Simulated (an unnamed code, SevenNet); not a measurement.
For α-quartz-type GeO₂ (metastable phase), the machine-learned potential SevenNet-0 (trained on PBE and PBE+U data) gives:

* **lattice parameter a**: 5.081 Å
* **lattice parameter c**: 5.764 Å

Q: What does r²SCAN+rVV10 (PAW; the unnamed code) give for the same quantities?

A: 
- lattice constant a: 4.924 Å (falls by 3.1 %)
- lattice parameter c: 5.649 Å (shrinks by 2.0 %)

For comparison: lattice constant a 4.987 Å (measured, temperature not stated, no zero-point or thermal correction; as tabulated in Saito and Ono (2011), arXiv:1008.4998); lattice parameter c 5.652 Å (measured, temperature not stated, not corrected to a static lattice; as tabulated in Saito and Ono (2011), arXiv:1008.4998).

Changes are worked out from the printed values.

Unless a cell is named, each level is at its own relaxed cell (SevenNet-0 14.32, r²SCAN+rVV10 13.18 Å³/atom).

The unnamed code's density-functional and Hartree–Fock values are scalar-relativistic unless marked +SOC, with PAW data made under PBE.
